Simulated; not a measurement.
Surface: Si(100) 2x1 dimer surface, one row of 4 dimers, 5 layers, bottom layer H-capped and fixed, every top atom capped by H; cell 7.7 x 15.3 Å; about 5 Å thick over the host's atoms, 24 atoms held; the lower dihydride is canted and the layers over it are shifted sideways by a few tenths of an Å, alike in all states. Calculation: PBE-D3(BJ) (plane waves to 420 eV, PAW). Sampling: 2x1x1 k points. The slab states were run without spin polarisation. No spin-orbit coupling. Slab thickness, cell and mesh are as stated and are not converged limits. All energies are electronic energies at 0 K, without vibrations. Each state was relaxed from one prepared geometry.

One H2O a cell is brought to the surface left by an earlier step (HfCl4 exchanges a ligand with a surface Si-H group and HCl forms), after HCl has left. Relaxed result near the molecule:

```csv
atom,x (Å),y (Å),z (Å)
H(31),4.647,4.431,9.005
Si(32),9.392,8.312,7.548
Si(34),4.122,8.316,7.664
H(61),8.851,8.333,8.963
H(62),8.808,12.092,9.000
H(63),4.641,12.111,8.993
Hf(a0),4.954,8.133,10.223
Cl(a2),3.189,6.685,10.726
Cl(a3),4.270,10.035,11.420
Cl(a4),6.751,6.631,10.444
O(b0),6.643,9.511,9.584
H(b1),6.558,10.458,9.380
H(b2),7.510,9.178,9.241
```

Q: What is the adsorption energy against the free H2O and the slab before, and how much of it is dispersion?

A: -0.92 eV (negative: bound); the D3 term gives -0.21 eV of it. Bonds to the surface: Hf(a0)-O(b0) 2.27 Å.
